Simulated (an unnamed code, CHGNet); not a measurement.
For Hf₂Si (I4/mcm, No. 140, 6 atoms in the cell; start mp-9938), the machine-learned potential CHGNet 0.3.0 (trained on PBE and PBE+U data) gives:

| Quantity | Value |
|---|---|
| equilibrium lattice constant a | 6.443 Å |
| lattice parameter c | 5.443 Å |
| formation enthalpy | -0.715 eV/atom |

What does PBE-D4 in the unnamed code (plane waves, PAW) give for the same quantities?


- lattice constant a: 6.547 Å (increases by 1.6 %)
- lattice parameter c: 5.166 Å (shrinks by 5.1 %)
- formation enthalpy: -0.767 eV/atom (moves by -0.052 eV/atom)

Changes are worked out from the printed values.

Unless a cell is named, each level is at its own relaxed cell (CHGNet 0.3.0 18.83, PBE-D4 18.45 Å³/atom).

Levels without +SOC leave out spin–orbit coupling, which shifts energies and cells of such heavy elements.

Caveats: the energies of CHGNet 0.3.0 can hold anion corrections fitted to measured formation enthalpies (CHGNet 0.3.0); the relaxation could not lower the start's symmetry, so the cell can be a saddle point above a distorted one (CHGNet 0.3.0, PBE-D4). The unnamed code's density-functional and Hartree–Fock values are scalar-relativistic unless marked +SOC, with PAW data made under PBE.

A start named mp-… is a Materials Project structure, which need not be a measured phase.

The unnamed code is a quantum-chemistry and plane-wave program.
